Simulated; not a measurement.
# HgSe: strain along the normal

HgSe (zinc blende, F-43m, 27.859 Å³/atom at rest) under an equal strain ε in the (001) plane with the normal axis free, as in a coherent film. LDA in a plane-wave DFT program (PAW, default set), 420 eV, 9×9×9 Γ-centred mesh, Fermi-Dirac smearing 0.05 eV; ions are relaxed within the symmetry of each cell.

Here s stands for strain and y for normal strain.

| strain (%) | normal strain (%) |
|---|---|
| -1.50 | 2.31 |
| -1.00 | 1.55 |
| -0.50 | 0.79 |
| 0.00 | 0.00 |
| 0.50 | -0.77 |
| 1.00 | -1.55 |
| 1.50 | -2.35 |
| 3.00 | ? |

### Question
Fit y against s with a straight line, and predict the withheld value at s = 3.00.

### Answer
Means: s 0, y -0.003. About the means, the sum of products is -10.870 and the sum of squares of s is 7.0000; the slope is their ratio. Least squares gives y = -0.003 - 1.5529·s. Residuals (row less fit): -0.016, 0.000, 0.017, 0.003, 0.009, 0.006, -0.018; standard error 0.014 (degrees of freedom: 5). The slope, -1.55 ± 0.01, is the elastic response of the normal axis, −2C12/C11 for this plane. At the withheld row, y = -0.003 - 1.5529 × 3.0 = -4.662%. The calculation gives -4.74%, 0.078% below the prediction (1.1 % of the range of y in the table). The row lies outside the fitted rows, so this is an extrapolation. From the scatter of the fitted rows alone, a prediction at this place has a standard error of 0.022%, so the miss is 3.5 times that.

One order more, fitted to all 13 runs of the series, follows each within 0.01, so the miss is the next term of a smooth law. This level leaves no gap over 0.05 eV at strain -1.50, -1.00, -0.50, 0.00, 0.50, 1.00, 1.50, 3.00, where the mesh may be coarse. Rows are the converged runs of the series near zero and its far end; series whose fitted rows scatter by over a few per cent of the range, as at a crossing or softening among them, aren't shown in this form. Most that stay on the fit to the last digits aren't either.
